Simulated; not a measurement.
The reference is SrTe in the rock salt structure (space group Fm-3m, No. 225; a = 6.719 Å). Axes: x, y, z lie along the cube axes.

The values are results of Kohn–Sham DFT with the PBE functional, run with PAW and 420 eV plane waves, no SOC, not measurements.

Base values:

Pressure: -0.01 GPa
Electron mass: 1.3 mₑ along k, 0.26 mₑ across (at X)
Band gap: 1.78 eV

The change: uniaxial strain ε_zz = +3.00 %, all other strain components held at zero; the atoms relax in the strained cell.

Problem. Predict the new energy relative to the base.

Solution. The energy rises by 7.1 meV/atom.

Problem. What does the calculation give for the pressure after the change?

Solution. The pressure (mean of the normal stresses, compression positive) decreases by 0.83 GPa (-0.01 GPa → -0.84 GPa).

Problem. How does this affect the electron mass?

Solution. The electron mass goes from 1.3 mₑ along k, 0.26 mₑ across (at X) to 1.3 mₑ along x, 0.26 mₑ along y, 0.28 mₑ along z (at X).

Problem. What does the calculation give for the band gap after the change?

Solution. The band gap grows by 0.062 eV (1.78 eV → 1.85 eV).

With Te present, leaving out spin-orbit coupling can change the band edges. Masses are band curvatures over ±0.01 Å⁻¹ around the edge. Along k means along the line from Γ to the band edge. Stability against distortions was not tested.
